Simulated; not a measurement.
Levels about the gap of amorphous Si$_{10}$Al$_{16}$O$_{44}$ (70 atoms in a cell of 972 Å³, 2.42 g/cm³; zone centre alone, so wide bands show as single levels with stretches between that a denser mesh fills), at the geometry that PBE relaxed, where it gives 0.0 GPa on a denser mesh. The participation number counts the atoms over which a state spreads; weights are charges in smoothed Voronoi cells. The levels come from a single point, so bond lengths are those of that geometry. Method of the levels: PBE, scalar-relativistic without spin-orbit coupling. Sampling: the zone centre alone; Fermi-Dirac width 0.02 eV; no spin polarisation. At PBE the levels at the filled edge of the gap are localised (band-tail or defect states), and the nearest spread-out levels lie 4.6 eV apart at the zone centre.

Preparation: random packing, a CHGNet melt and quench, and a DFT relaxation. O atoms were pushed apart under 1.9 Å during the dynamics, to hinder bonds among them. The hot cell started wider than the set density and was brought back towards it in steps. It is the lowest in DFT energy of 2 quenches. It is a model cell: composition and starting density were chosen by hand, and all elements were melted together. No dispersion term was used. Its density started from a set value of 2.35 and ended at 2.42 g/cm³. The quench (nominally 83 K/ps over its main leg) was far faster than any real one, so the model tends to hold more defects than a real film. Values belong to this one cell and scatter from quench to quench. Volume and shape were free in the relaxation.

```json
[
 {"E - E(highest filled), eV": "-0.45", "filling": "filled", "participation number": "5.8", "largest on": "O, 2 neighbours", "weight O": "0.95", "weight Al": "0.03", "weight Si": "0.02"},
 {"E - E(highest filled), eV": "-0.41", "filling": "filled", "participation number": "12.6", "largest on": "O, 2 neighbours", "weight O": "0.96", "weight Al": "0.02", "weight Si": "0.02"},
 {"E - E(highest filled), eV": "-0.31", "filling": "filled", "participation number": "10.2", "largest on": "O, 2 neighbours", "weight O": "0.95", "weight Al": "0.03", "weight Si": "0.02"},
 {"E - E(highest filled), eV": "-0.27", "filling": "filled", "participation number": "3.9", "largest on": "O, 2 neighbours", "weight O": "0.94", "weight Al": "0.05", "weight Si": "0.01"},
 {"E - E(highest filled), eV": "-0.20", "filling": "filled", "participation number": "2.9", "largest on": "O, 2 neighbours", "weight O": "0.94", "weight Al": "0.06", "weight Si": "0.01"},
 {"E - E(highest filled), eV": "-0.13", "filling": "filled", "participation number": "2.8", "largest on": "O, 2 neighbours", "weight O": "0.94", "weight Al": "0.05", "weight Si": "0.00"},
 {"E - E(highest filled), eV": "0.00", "filling": "filled", "participation number": "2.0", "largest on": "O, 2 neighbours", "weight O": "0.95", "weight Al": "0.05", "weight Si": "0.00"},
 {"E - E(highest filled), eV": "4.12", "filling": "empty", "participation number": "59.0", "largest on": "O, 3 neighbours", "weight O": "0.65", "weight Al": "0.27", "weight Si": "0.08"},
 {"E - E(highest filled), eV": "5.76", "filling": "empty", "participation number": "25.4", "largest on": "Al, 4 neighbours", "weight O": "0.63", "weight Al": "0.29", "weight Si": "0.08"},
 {"E - E(highest filled), eV": "6.08", "filling": "empty", "participation number": "25.6", "largest on": "Al, 5 neighbours", "weight O": "0.57", "weight Al": "0.38", "weight Si": "0.05"},
 {"E - E(highest filled), eV": "6.17", "filling": "empty", "participation number": "43.5", "largest on": "Al, 4 neighbours", "weight O": "0.63", "weight Al": "0.29", "weight Si": "0.08"},
 {"E - E(highest filled), eV": "6.22", "filling": "empty", "participation number": "36.5", "largest on": "Al, 6 neighbours", "weight O": "0.63", "weight Al": "0.30", "weight Si": "0.07"},
 {"E - E(highest filled), eV": "6.44", "filling": "empty", "participation number": "34.9", "largest on": "Al, 5 neighbours", "weight O": "0.67", "weight Al": "0.29", "weight Si": "0.05"}
]
```

Most localised among these is the filled level at +0.00 eV, on a O atom, which has 2 neighbours (Al 1.72 Å, Al 1.72 Å).
